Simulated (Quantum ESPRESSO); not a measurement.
## Input and output of a self-consistent single point for Cu3Sn (Fm-3m, 4 atoms in the cell) (Quantum ESPRESSO)

Method of the run: PBEsol, PSlibrary PAW (PBE) pseudopotentials (plane waves; Quantum ESPRESSO).

This input was run:

```fortran
&CONTROL
   calculation = 'scf'
   prefix = 'cu3sn'
   outdir = './work'
   pseudo_dir = './'
   tprnfor = .true.
   tstress = .true.
/
&SYSTEM
   ibrav = 2
   celldm(1) = 11.717398014
   nat = 4
   ntyp = 2
   ecutwfc = 55
   ecutrho = 330
   occupations = 'smearing'
   smearing = 'fermi-dirac'
   degauss = 0.0073499
   input_dft = 'pbesol'
/
&ELECTRONS
   conv_thr = 1.0d-10
   mixing_beta = 0.5
/
ATOMIC_SPECIES
Cu    63.5460  Cu.pbe-dn-kjpaw_psl.1.0.0.UPF
Sn   118.7100  Sn.pbe-dn-kjpaw_psl.1.0.0.UPF
ATOMIC_POSITIONS {crystal}
Cu    0.500000000    0.500000000    0.500000000
Cu    0.750000000    0.750000000    0.750000000
Cu    0.250000000    0.250000000    0.250000000
Sn    0.000000000    0.000000000    0.000000000
K_POINTS {automatic}
9 9 9  0 0 0
```

The program printed (abridged):

```
     file Cu.pbe-dn-kjpaw_psl.1.0.0.UPF: wavefunction(s)  4S 3D renormalized
     file Sn.pbe-dn-kjpaw_psl.1.0.0.UPF: wavefunction(s)  5S 5P 4D renormalized
     G-vector sticks info
     --------------------
     sticks:   dense  smooth     PW     G-vecs:    dense   smooth      PW
     Sum        1555    1039    313                40821    22219    3695

     bravais-lattice index     =            2
     lattice parameter (alat)  =      11.7174  a.u.
     unit-cell volume          =     402.1921 (a.u.)^3
     number of atoms/cell      =            4
     number of atomic types    =            2
     number of electrons       =        47.00
     number of Kohn-Sham states=           29
     kinetic-energy cutoff     =      55.0000  Ry
     charge density cutoff     =     330.0000  Ry
     scf convergence threshold =      1.0E-10
     mixing beta               =       0.5000
     number of iterations used =            8  plain     mixing
     Exchange-correlation= PBESOL
                           (   1   4  10   8   0   0   0)

     crystal axes: (cart. coord. in units of alat)
               a(1) = (  -0.500000   0.000000   0.500000 )
               a(2) = (   0.000000   0.500000   0.500000 )
               a(3) = (  -0.500000   0.500000   0.000000 )

     reciprocal axes: (cart. coord. in units 2 pi/alat)
               b(1) = ( -1.000000 -1.000000  1.000000 )
               b(2) = (  1.000000  1.000000  1.000000 )
               b(3) = ( -1.000000  1.000000 -1.000000 )

     ./Cu.pbe-dn-kjpaw_psl.1.0.0.UPF
     Pseudo is Projector augmented-wave + core cor, Zval = 11.0
     Shape of augmentation charge: PSQ
     Using radial grid of 1199 points,  6 beta functions with:
     Q(r) pseudized with 0 coefficients

     ./Sn.pbe-dn-kjpaw_psl.1.0.0.UPF
     Pseudo is Projector augmented-wave + core cor, Zval = 14.0
     Shape of augmentation charge: PSQ
     Using radial grid of 1243 points,  6 beta functions with:
     Q(r) pseudized with 0 coefficients

     atomic species   valence    mass     pseudopotential
     Cu               11.00    63.54600     Cu( 1.00)
     Sn               14.00   118.71000     Sn( 1.00)

     48 Sym. Ops., with inversion, found

   Cartesian axes

     site n.     atom                  positions (alat units)
         1        Cu     tau(   1) = (  -0.5000000   0.5000000   0.5000000  )
         2        Cu     tau(   2) = (  -0.7500000   0.7500000   0.7500000  )
         3        Cu     tau(   3) = (  -0.2500000   0.2500000   0.2500000  )
         4        Sn     tau(   4) = (   0.0000000   0.0000000   0.0000000  )

     number of k points=    35  Fermi-Dirac smearing, width (Ry)=  0.0073
                       cart. coord. in units 2pi/alat
        k(    1) = (   0.0000000   0.0000000   0.0000000), wk =   0.0027435
        k(    2) = (  -0.1111111   0.1111111  -0.1111111), wk =   0.0219479
        k(    3) = (  -0.2222222   0.2222222  -0.2222222), wk =   0.0219479
   [... 32 lines left out ...]

     Dense  grid:    40821 G-vectors     FFT dimensions: (  48,  48,  48)

     Smooth grid:    22219 G-vectors     FFT dimensions: (  40,  40,  40)

     Initial potential from superposition of free atoms

     starting charge      46.9980, renormalised to      47.0000

     Self-consistent Calculation

     iteration #  1     ecut=    55.00 Ry     beta= 0.50
     Davidson diagonalization with overlap
     ethr =  1.00E-02,  avg # of iterations =  2.4

     Threshold (ethr) on eigenvalues was too large:
     Diagonalizing with lowered threshold

     Davidson diagonalization with overlap
     ethr =  2.29E-04,  avg # of iterations =  4.8

     total energy              =   -1067.77834461 Ry
     estimated scf accuracy    <       0.15432636 Ry

     iteration #  2     ecut=    55.00 Ry     beta= 0.50
     Davidson diagonalization with overlap
     ethr =  3.28E-04,  avg # of iterations =  2.0

     total energy              =   -1067.80945862 Ry
     estimated scf accuracy    <       0.23141201 Ry

     iteration #  3     ecut=    55.00 Ry     beta= 0.50
     Davidson diagonalization with overlap
     ethr =  3.28E-04,  avg # of iterations =  2.0

     total energy              =   -1067.84529006 Ry
     estimated scf accuracy    <       0.00164565 Ry

   [... 7 blocks of this kind left out ...]

     iteration # 11     ecut=    55.00 Ry     beta= 0.50
     Davidson diagonalization with overlap
     ethr =  5.16E-11,  avg # of iterations =  2.0

     total energy              =   -1067.84585199 Ry
     estimated scf accuracy    <          1.1E-09 Ry

     iteration # 12     ecut=    55.00 Ry     beta= 0.50
     Davidson diagonalization with overlap
     ethr =  2.45E-12,  avg # of iterations =  4.2

     End of self-consistent calculation

          k = 0.0000 0.0000 0.0000 (  2733 PWs)   bands (ev):

    -8.7141  -8.7141  -8.7141  -8.6688  -8.6688   1.7090   8.4137   8.4137
     8.4137   8.7292   8.7292   9.4041   9.4041   9.4041  10.1527  10.1527
    10.1527  10.1880  10.1880  10.4059  10.4059  14.1073  15.0503  15.0503
    15.0503  16.2221  16.2221  16.2221  16.8046

          k =-0.1111 0.1111-0.1111 (  2758 PWs)   bands (ev):

    -8.7145  -8.7133  -8.7133  -8.6688  -8.6688   1.8518   8.2751   8.4041
     8.4041   8.7909   8.7909   9.3879   9.3879   9.4058  10.0078  10.0431
    10.0431  10.2612  10.2612  10.3957  10.3957  13.1930  14.7292  14.7312
    14.7312  16.3982  16.5282  16.5282  17.3961

   [... 33 blocks of this kind left out ...]

     the Fermi energy is    12.8703 ev

!    total energy              =   -1067.84585199 Ry
     estimated scf accuracy    <          3.0E-11 Ry
     smearing contrib. (-TS)   =      -0.00192013 Ry
     internal energy E=F+TS    =   -1067.84393186 Ry

     The total energy is F=E-TS. E is the sum of the following terms:
     one-electron contribution =    -131.03812003 Ry
     hartree contribution      =     127.36295351 Ry
     xc contribution           =    -180.28009806 Ry
     ewald contribution        =    -345.16370855 Ry
     one-center paw contrib.   =    -538.72495872 Ry

     convergence has been achieved in  12 iterations

     Forces acting on atoms (cartesian axes, Ry/au):

     atom    1 type  1   force =     0.00000000    0.00000000    0.00000000
   [... zero for the other atoms too ...]

     Total force =     0.000000     Total SCF correction =     0.000000

          total   stress  (Ry/bohr**3)                   (kbar)     P=      -85.51
  -0.00058127   0.00000000   0.00000000          -85.51        0.00        0.00
   0.00000000  -0.00058127  -0.00000000            0.00      -85.51       -0.00
   0.00000000  -0.00000000  -0.00058127            0.00       -0.00      -85.51

   JOB DONE.
```

The run converged in 12 iterations.

The starting cell comes from a database of computed structures (which also holds hypothetical and non-ambient phases and stackings), without a prior relaxation at this level. Its lattice was rescaled by a random factor within 2.5 % of one. Spin polarisation is off. With a pressure of about -9 GPa the cell is away from its equilibrium volume at this level.

Cost on one core of a shared machine: roughly 2 min.
